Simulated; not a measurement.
Consider a (11-20) superlattice of 7 layers of AlP and 7 of GaAs (both in the wurtzite type), in-plane lattice that of GaAs; the cell holds Al14P14Ga14As14 (AlP and GaAs held in this type, which need not be the stable form). Offsets are the edge of GaAs less that of AlP.

Methods: PBE (plane waves to 420 eV, PAW); HSE06 (plane waves to 420 eV, PAW). Geometries and values that name no level are of the first. Scalar-relativistic, without spin–orbit coupling; PBE gaps are too small against experiment. Its k-point mesh 5×5×1, Fermi–Dirac width 0.01 eV. HSE06 ran on meshes of its own (3×3×5); its edges and gaps are taken over the mesh and over extra points off it, mostly where PBE has its edges.

### Question
Predict its period, gap and band alignment.

### Answer
| Quantity | Result |
|---|---|
| period | 27.47 Å |
| in-plane lattice vector | 7.013 Å |
| strain of bulk AlP held on this lattice, in plane and along the normal | +4.15 and +4.58 %, then -2.22 % |
| PBE gap of the superlattice over the mesh and listed points off it | 0.84 eV |
| valence offset, GaAs less AlP (PBE) | +0.59 eV |
| valence offset, GaAs less AlP (HSE06 edges on the PBE line-up) | +0.66 eV |
| conduction offset, GaAs less AlP (HSE06 edges on the PBE line-up) | -0.65 eV |
| alignment (HSE06 edges on the PBE line-up) | type I (straddling) |
